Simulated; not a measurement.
We consider CsCl-type TlI (high-temperature phase), described by HSE06+SOC (PAW).

Settings: plane-wave cutoff 460 eV, 6×6×6 k mesh, Fermi–Dirac smearing 0.01 eV, PAW data made under PBE.

Cell (measured lattice):

TlI has the cubic space group Pm-3m (No. 221), the CsCl type structure, Pearson symbol cP2. Cell: a = b = c = 4.2050 Å, α = β = γ = 90.00°. Tl on 1a sees 8 I at 3.642 Å (cubic). I on 1b has 8 Tl at 3.642 Å (cubic). (Neighbours: up to the widest gap in distance over summed covalent radii, below 1.35, at either atom; cation-cation and far metal-metal contacts left out.)

Q: Estimate the band gap, smallest direct gap on the k points sampled and Γ–Γ gap that the calculation returns.

A: 
- band gap = 1.33 eV (on the SCF k mesh) (indirect)
- smallest direct gap on the k points sampled = 2.23 eV
- Γ–Γ gap = 6.72 eV

Note: cell and atoms aren't relaxed at this level (pressure 0.7 GPa).

Static lattice: no zero-point or thermal effects.
